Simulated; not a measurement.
**LiC: pressure series**

Base system: LiC (space group Immm, No. 71).

```yaml
crystal:
  lattice:
    - [-1.78656, 2.40250, 2.65229]
    - [1.78656, -2.40250, 2.65229]
    - [1.78656, 2.40250, -2.65229]
  atoms:
    - { symbol: Li, position: [0.73857, 0.23857, 0.50000] }
    - { symbol: Li, position: [0.26143, 0.76143, 0.50000] }
    - { symbol: C, position: [0.86921, 0.00000, 0.86921] }
    - { symbol: C, position: [0.13079, 0.00000, 0.13079] }
```

Cell and atoms are relaxed at each pressure.

All numbers come from DFT with PBEsol, PAW potentials and a 420 eV plane-wave cutoff, no spin-orbit coupling.

```csv
pressure (GPa),volume per atom (Å³/atom)
-1,11.672
0,11.384
1.8,10.940
4.2,10.456
9,9.718
18,?
30,7.945
45,7.240
60,6.730
```

**Question.** Fit the third-order Birch–Murnaghan form P(V) = (3B₀/2)[(V₀/V)^(7/3) − (V₀/V)^(5/3)]·[1 + (3/4)(B₀′ − 4)((V₀/V)^(2/3) − 1)] (squares taken in P) to the rows shown and predict the withheld row.

**Answer.** Least squares on the printed values gives V₀ = 11.384 Å³/atom, B₀ = 42.1 GPa, B₀′ = 3.8; this predicts 8.773 Å³/atom, and the run gives 8.774 Å³/atom, in agreement.

Load acts through the strain it causes; cell and atoms are relaxed under it. Stability against distortions was not tested. No other phases were tried under pressure.
